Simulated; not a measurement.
One base run on ZrCoF₆ (R-3, 8 atoms in the cell) and variants with one or two settings moved

```yaml
crystal:
  lattice:
    - [2.73300, 1.57790, 4.66067]
    - [-2.73300, 1.57790, 4.66067]
    - [0.00000, -3.15580, 4.66067]
  atoms:
    - { symbol: Co, position: [0.00000, 0.00000, 0.00000], spin: 3.0 }
    - { symbol: Zr, position: [0.50000, 0.50000, 0.50000] }
    - { symbol: F, position: [0.16800, 0.33300, 0.75100] }
    - { symbol: F, position: [0.75100, 0.16800, 0.33300] }
    - { symbol: F, position: [0.33300, 0.75100, 0.16800] }
    - { symbol: F, position: [0.83200, 0.66700, 0.24900] }
    - { symbol: F, position: [0.24900, 0.83200, 0.66700] }
    - { symbol: F, position: [0.66700, 0.24900, 0.83200] }
```
(The spins are starting values, not results.)

Base run A: LDA (PW92)+U, default PAW files made with PBE run with an electronic-structure code, self-consistent single point.

Its settings: basis.ecutwfc = 420 eV; kpoints.mp_grid.grid = 4 4 4; hamiltonian.xc = lda; hamiltonian.pseudopotentials = {kind: paw} (the program's default PAW files); hamiltonian.hubbard.sites = [{species: Co, l: d, u_eff: 3.32}] eV; magnetization.spin_polarized = true; scf.occupations.method = cold; scf.occupations.width = 0.1 eV.

The starting cell comes from a database of published, mostly measured structures (it also holds non-ambient and calculated ones), without a prior relaxation at this level. With one magnetic atom in the cell only a parallel order is possible. With U or open f shells several self-consistent states can exist. In the base run, with a pressure of about -3 GPa the cell is away from its equilibrium volume at this level. The program's pressure includes its estimate of the finite-basis (Pulay) stress.

ΔF is the free energy per atom less that of run A. A dash stands where there is no value to compare (another energy zero or no entropy term, no result, no spin, no clean gap, or a mesh too coarse for one). 

These are the values that this program gave, and no reference: magnets with a U can end in a higher state.

Run A gave: pressure (GPa) -3.27; largest force (eV/Å) 0.132; gap on the mesh (eV) 2.806; size of the net moment (μB/atom) 0.38; Hubbard energy (eV/atom) 0.051.

Runs:
- B: hamiltonian.hubbard.sites: [{species: Co, l: d, u_eff: 3.32}] eV → [{species: Co, l: d, u_eff: 6.0}] eV
- C: non-collinear run, moments along x (3 0 0 0 0 0 0 0 μB); magnetization.spin_polarized: true → default; magnetization.noncollinear: default → true; spin_axis: default → 1 0 0
- D: crystal.symmetry.detect: default → false
- E: scf.occupations.width: 0.1 eV → 0.8 eV; width narrowed by the program to 0.3570 eV
- F: scf.mixing.preconditioner: default (the program chose none) → resta; scf.mixing.eps_inf: default → 10
- G: scf.eigensolver.kind: default (the program chose band_cg) → davidson
- H: scf.mixing.algorithm: default (the program chose MSR1) → anderson; scf.mixing.beta: default → 0.02
- I: scf.mixing.algorithm: default (the program chose MSR1) → broyden; scf.mixing.beta_mag: default → 2

### Question
What does run B change against A?

### Answer
The pressure goes from -3.27 to -2.77 GPa, the largest force goes from 0.132 to 0.189 eV/Å, the gap on the mesh goes from 2.806 to 4.937 eV and the size of the net moment stays at 0.38 μB/atom.

```json
[
 {"run": "A", "ΔF (meV/atom)": "0.00", "pressure (GPa)": "-3.27", "largest force (eV/Å)": "0.132", "gap on the mesh (eV)": "2.806", "size of the net moment (μB/atom)": "0.38", "Hubbard energy (eV/atom)": "0.051"},
 {"run": "B", "ΔF (meV/atom)": "–", "pressure (GPa)": "-2.77", "largest force (eV/Å)": "0.189", "gap on the mesh (eV)": "4.937", "size of the net moment (μB/atom)": "0.38", "Hubbard energy (eV/atom)": "0.075"},
 {"run": "C", "ΔF (meV/atom)": "0.00", "pressure (GPa)": "-3.27", "largest force (eV/Å)": "0.132", "gap on the mesh (eV)": "2.806", "size of the net moment (μB/atom)": "0.37", "Hubbard energy (eV/atom)": "0.051"},
 {"run": "D", "ΔF (meV/atom)": "0.00", "pressure (GPa)": "-3.27", "largest force (eV/Å)": "0.132", "gap on the mesh (eV)": "2.806", "size of the net moment (μB/atom)": "0.38", "Hubbard energy (eV/atom)": "0.051"},
 {"run": "E", "ΔF (meV/atom)": "0.00", "pressure (GPa)": "-3.27", "largest force (eV/Å)": "0.132", "gap on the mesh (eV)": "2.806", "size of the net moment (μB/atom)": "0.37", "Hubbard energy (eV/atom)": "0.051"},
 {"run": "F", "ΔF (meV/atom)": "0.00", "pressure (GPa)": "-3.27", "largest force (eV/Å)": "0.132", "gap on the mesh (eV)": "2.806", "size of the net moment (μB/atom)": "0.38", "Hubbard energy (eV/atom)": "0.051"},
 {"run": "G", "ΔF (meV/atom)": "0.00", "pressure (GPa)": "-3.27", "largest force (eV/Å)": "0.132", "gap on the mesh (eV)": "2.806", "size of the net moment (μB/atom)": "0.38", "Hubbard energy (eV/atom)": "0.051"},
 {"run": "H", "ΔF (meV/atom)": "0.00", "pressure (GPa)": "-3.27", "largest force (eV/Å)": "0.132", "gap on the mesh (eV)": "2.806", "size of the net moment (μB/atom)": "0.38", "Hubbard energy (eV/atom)": "0.051"},
 {"run": "I", "ΔF (meV/atom)": "0.00", "pressure (GPa)": "-3.27", "largest force (eV/Å)": "0.132", "gap on the mesh (eV)": "2.806", "size of the net moment (μB/atom)": "0.38", "Hubbard energy (eV/atom)": "0.051"}
]
```

Keys are those of the program.
